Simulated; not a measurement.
# Mo under a change: tensor shear ε_xy = −2.69 %

The reference is Mo in the bcc (W type) structure (space group Im-3m, No. 229; a = 3.1612 Å; relaxed with 0.1 eV smearing). Axes: x, y, z lie along the cube axes.

Now apply this change: a pure shear with ε_xy = ε_yx = -0.0269; the atoms relax in the strained cell.

Computed with PBE/PAW, no SOC, earlier PAW set. Γ-centred 29×29×29 mesh, Fermi–Dirac width 0.1 eV.

```csv
quantity,base,changed,shift
volume per atom,15.79 Å³,15.78 Å³,-0.01 Å³
space group,Im-3m (No. 229),Fmmm (No. 69),–
shortest interatomic distance,5.173 bohr,5.081 bohr,-0.092 bohr
energy relative to the base (free energy F),0 meV/atom,+14 meV/atom,+14 meV/atom
"pressure (mean of the normal stresses, compression positive)",0.0 GPa,0.6 GPa,+0.6 GPa
band gap,zero,zero,–
"stress (xx, yy, zz, yz, xz, xy; compression positive)",–,"(0.5, 0.5, 0.7, 0.0, 0.0, 5.4) GPa",–
```

Whether these cells are dynamically stable was not tested. The final runs are not spin-polarised.
